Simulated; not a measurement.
Adsorption energy and surface dipole of Cl on the 1x1 (110) surface of CoAl (cut with top plane Al + Co), one in a 1x1 cell, started at the site 'hollow Al-Al-Co', worked from the runs' numbers; total energies count from the potentials' own zero.

Computed with PBE (plane waves to 420 eV, PAW).

Slab: 9 atoms, 6.2 Å thick at the start under the adsorbate (thin: gaps and levels are the slab's own); k 10x8x1, smearing 0.1 eV, dipole-corrected; 4 atoms held, the rest relaxed; start symmetry kept, larger cells not searched; no spin (magnetic order not tried), no spin-orbit, no U, no dispersion correction. At the end it is still in the hollow, bonded to two Al (periodic images of one another) and one Co. In PBE it is, or lies within 0.03 eV of, the lowest of the starts that converged.

| quantity | value |
|---|---|
| slab with the adsorbate | -23737.319 eV |
| clean slab, same cell and mesh | -22656.243 eV |
| reference, ½ Cl2(g) | -1079.444 eV |
| area of the cell | 11.50 Å² |
| change of the step from the bottom to the top vacuum level | 0.181 eV |

What is the adsorption energy against this reference?

E(slab + adsorbate) − E(slab) − E(reference) = -1.63 eV, so in this state the adsorbate is more stable than in the reference, at a coverage of 8.69 a nm².

What dipole does adsorption add to the slab along the outward normal (Helmholtz relation, ε₀ = 0.005526 e/(V·Å))?

p = −ε₀·A·ΔV = -0.011 e·Å = -0.06 D; its negative end points to the vacuum, which raises the vacuum level.
